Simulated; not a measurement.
# Nb: stress against strain

Nb (bcc, Im-3m, 18.157 Å³/atom at rest) under an equal strain ε in the (001) plane with the normal axis free, as in a coherent film. PBE in a plane-wave DFT program (PAW, default set), 420 eV, 28×28×28 Γ-centred mesh, Fermi-Dirac smearing 0.10 eV; ions are relaxed within the symmetry of each cell. Stress is positive for a compressed cell.

Here s stands for strain and y for stress xx.

```
strain (%)  stress xx (GPa)
----------  ---------------
-3.00                     ?
-1.50                  3.78
-1.00                  2.45
-0.50                  1.19
0.00                   0.00
0.50                  -1.12
1.00                  -2.16
1.50                  -3.12
```

Task: Using a straight line, estimate the missing y at s = -3.00 from the other rows, showing the fit.

Result: Means: s 0, y 0.146. About the means, the sum of products is -16.115 and the sum of squares of s is 7.0000; the slope is their ratio. Least squares gives y = 0.146 - 2.3021·s. Residuals (row less fit): 0.181, 0.002, -0.107, -0.146, -0.115, -0.004, 0.187; standard error 0.151 (degrees of freedom: 5). The slope gives the biaxial elastic modulus of this plane = 230 ± 6 GPa. At the withheld row, y = 0.146 - 2.3021 × (-3.0) = 7.052 GPa. The calculation gives 8.08 GPa, 1.028 GPa above the prediction (9.2 % of the range of y in the table). The row lies outside the fitted rows, so this is an extrapolation. From the scatter of the fitted rows alone, a prediction at this place has a standard error of 0.235 GPa, so the miss is 4.4 times that.

One order more, fitted to all 13 runs of the series, follows each within 0.03, so the miss is the next term of a smooth law. In a metal these values are sensitive to mesh and smearing; energies are taken to zero smearing, stresses follow the free energy. Rows are the converged runs of the series near zero and its far end; series whose fitted rows scatter by over a few per cent of the range, as at a crossing or softening among them, aren't shown in this form. Most that stay on the fit to the last digits aren't either.
